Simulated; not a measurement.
Converging shifted k-point meshes: LaPt₃ (P4mm, 4 atoms in the cell)

```
CELL_PARAMETERS angstrom
      4.19336     0.00000     0.00000
      0.00000     4.19336     0.00000
      0.00000     0.00000     4.19336
ATOMIC_POSITIONS crystal
  La 0.00000 0.00000 0.01192
  Pt 0.00000 0.50000 0.50000
  Pt 0.50000 0.00000 0.50000
  Pt 0.50000 0.50000 0.00000
```

Method of the run: LDA (PW92), default PAW files made with PBE (plane waves).

Base settings: basis.ecutwfc = 30.9 Ry; kpoints.mp_grid.grid = 8 8 8; hamiltonian.xc = lda; hamiltonian.pseudopotentials = {kind: paw} (the program's default PAW files); scf.occupations.method = gaussian; scf.occupations.width = 0.0073 Ry.

In this ladder: kpoints.mp_grid.shift = 0.5 0.5 0.5.

Only quantities that move along the ladder and can be compared are tabulated.

The count of work is k-points × plane waves × bands × iterations; it is no time. 

The starting cell comes from a database of computed structures (which also holds hypothetical and non-ambient phases and stackings), without a prior relaxation at this level. Its lattice was rescaled by up to half a per cent. One atom was moved a little off its site on purpose. Spin polarisation is off. In the base run, with a pressure of about -6 GPa the cell is away from its equilibrium volume at this level. The program's pressure includes its estimate of the finite-basis (Pulay) stress.

Steps (kpoints.mp_grid.grid): 2 2 2; 3 3 3; 4 4 4; 5 5 5; 6 6 6; 7 7 7; 8 8 8; 9 9 9; 10 10 10; 11 11 11; 13 13 13; 14 14 14; 15 15 15; 19 19 19; 23 23 23; 26 26 26.

Q: What is the coarsest kpoints.mp_grid.grid that holds the forces within 0.005 eV/Å of the last step, with all finer ones?

A: 7 7 7, at 0.034 of the last step's count of work; the step before is off by slightly more than 0.005 eV/Å, which the table rounds to 0.005.

Q: What is the coarsest kpoints.mp_grid.grid that holds the free energy within 5 meV/atom of the last step, with all finer ones?

A: 7 7 7, at 0.034 of the last step's count of work; the step before is off by 6.8 meV/atom.

Q: What is the coarsest kpoints.mp_grid.grid that holds the pressure within 1 GPa of the last step, with all finer ones?

A: 3 3 3, at 0.0059 of the last step's count of work; the step before is off by 3.5 GPa.

| kpoints.mp_grid.grid | free energy less the last step's (meV/atom) | pressure (GPa) | largest difference of a force vector from the last step's (eV/Å) | count of work / last |
|---|---|---|---|---|
| 2 2 2 | 230.21 | -3.00 | 0.057 | 0.00085 |
| 3 3 3 | -42.94 | -6.81 | 0.018 | 0.0059 |
| 4 4 4 | -25.64 | -6.99 | 0.035 | 0.0051 |
| 5 5 5 | 10.98 | -6.80 | 0.008 | 0.015 |
| 6 6 6 | 6.79 | -6.21 | 0.005 | 0.015 |
| 7 7 7 | -1.34 | -6.42 | 0.002 | 0.034 |
| 8 8 8 | -1.03 | -6.63 | 0.002 | 0.034 |
| 9 9 9 | 3.04 | -6.39 | 0.003 | 0.063 |
| 10 10 10 | -0.67 | -6.47 | 0.000 | 0.074 |
| 11 11 11 | -1.59 | -6.50 | 0.001 | 0.12 |
| 13 13 13 | 0.82 | -6.44 | 0.001 | 0.17 |
| 14 14 14 | -0.36 | -6.49 | 0.001 | 0.17 |
| 15 15 15 | -0.48 | -6.50 | 0.000 | 0.24 |
| 19 19 19 | -0.05 | -6.50 | 0.000 | 0.46 |
| 23 23 23 | 0.08 | -6.48 | 0.000 | 0.79 |
| 26 26 26 | 0.00 | -6.49 | 0.000 | 1.0 |

Keys are those of the program.
